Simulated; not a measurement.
Results of LDA (plane waves, PAW) for chalcopyrite LiInTe2.

Numerical settings: plane-wave cutoff 520 eV, 8×8×8 k mesh, Fermi–Dirac smearing 0.01 eV, scalar-relativistic PAW data made under PBE.

Energies at three volumes about the minimum:

```csv
V (Å³/atom),E − E_lowest (meV/atom)
30.440,1.16
31.061,0.00
31.683,1.07
```

### Question
Fit a parabola by hand: where is the minimum, and what is the bulk modulus?

### Answer
Slopes: (0.00 − 1.16)/(31.061 − 30.440) = -1.868 and (1.07 − 0.00)/(31.683 − 31.061) = 1.720 meV/Å³. Curvature E″ = 2 × (1.720 − (-1.868))/(31.683 − 30.440) = 5.773 meV/Å⁶. From the middle of the first interval, the slope vanishes at V0 = 30.7505 − (-1.868)/5.773 = 31.074 Å³/atom. B = V0 E″ = 31.074 × 5.773 meV/Å³ × 0.1602 GPa per meV/Å³ = 28.7 GPa. The full Birch–Murnaghan fit to all volumes gives V0 = 31.062 Å³/atom and B0 = 28.6 GPa.

Shape and atoms are relaxed at each volume.

Note: the bulk modulus comes from volumes at which shape and atoms were relaxed.
